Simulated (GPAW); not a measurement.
Several settings converged on Br (Cm, 4 atoms in the cell)

```
CELL_PARAMETERS angstrom
      2.23328    -3.32499     0.00000
      2.23328     3.32499     0.00000
      0.00000     0.00000     8.69384
ATOMIC_POSITIONS crystal
  Br 0.86100 0.86100 0.89475
  Br 0.63900 0.63900 0.38900
  Br 0.36100 0.36100 0.61100
  Br 0.13900 0.13900 0.11100
```

Base method: PBE, GPAW PAW datasets PBE (gpaw-data 1.0.1) (plane waves; GPAW).

Base settings: mode = pw; ecut = 550 eV; xc = PBE; kpts = 3 3 2; mesh shift (steps) = 0 0 0; occupations.name = fermi-dirac; occupations.width = 0.02 eV; nbands = -6; convergence.density = 1e-05 e/electron; convergence.bands = -4.

The count of work is k-points × plane waves × bands × iterations; it is no time. 

**Shifted k-point meshes**

In this ladder: kpts_shift = 0.5 0.5 0.5.

Only quantities that move along the ladder and can be compared are tabulated.

| kpts | free energy less the last step's (meV/atom) | largest difference of a force vector from the last step's (eV/Å) | count of work / last |
|---|---|---|---|
| 2 2 1 | 11.03 | 0.278 | 0.011 |
| 3 3 2 | -0.97 | 0.023 | 0.032 |
| 5 5 2 | -0.39 | 0.005 | 0.075 |
| 6 6 3 | 0.03 | 0.001 | 0.17 |
| 8 8 4 | 0.00 | 0.001 | 0.36 |
| 10 10 5 | 0.00 | 0.000 | 0.71 |
| 12 12 5 | 0.00 | 0.000 | 1.0 |

Coarsest kpts that holds the forces within 0.02 eV/Å of the last step, with all finer ones: 5 5 2, at 0.075 of the last step's count of work; the step before is off by 0.023 eV/Å.

Coarsest kpts that holds the free energy within 2 meV/atom of the last step, with all finer ones: 3 3 2, at 0.032 of the last step's count of work; the step before is off by 11 meV/atom.

**The setting conv density**

Moved along: convergence.energy, convergence.eigenstates.

The mesh stays at the base's, so the ladder's end is converged at best in this setting alone.

Only quantities that move along the ladder and can be compared are tabulated; the gap is left out on so coarse a mesh.

```csv
convergence.density,free energy less the last step's (meV/atom),pressure (GPa),largest difference of a force vector from the last step's (eV/Å)
0.01 e/electron,-0.99,3.53,0.666
0.001 e/electron,-0.01,3.11,0.076
0.0001 e/electron,0.00,3.10,0.006
1e-05 e/electron,0.00,3.10,0.000
1e-06 e/electron,0.00,3.10,0.000
1e-07 e/electron,0.00,3.10,0.000
```

Coarsest convergence.density that holds the pressure within 0.05 GPa of the last step, with all finer ones: 0.001 e/electron; the step before is off by 0.44 GPa.

Coarsest convergence.density that holds the free energy within 0.5 meV/atom of the last step, with all finer ones: 0.001 e/electron; the step before is off by 0.99 meV/atom.

Coarsest convergence.density that holds the forces within 0.005 eV/Å of the last step, with all finer ones: 1e-05 e/electron; the step before is off by 0.006 eV/Å.

On the base run: the starting cell has typed, rounded lattice constants, without a prior relaxation at this level. Its lattice was rescaled by up to half a per cent. One atom was moved a little off its site on purpose. In the base run, with a pressure of about 3 GPa the cell is away from its equilibrium volume at this level. In the base run, forces exceed 1 eV/Å.
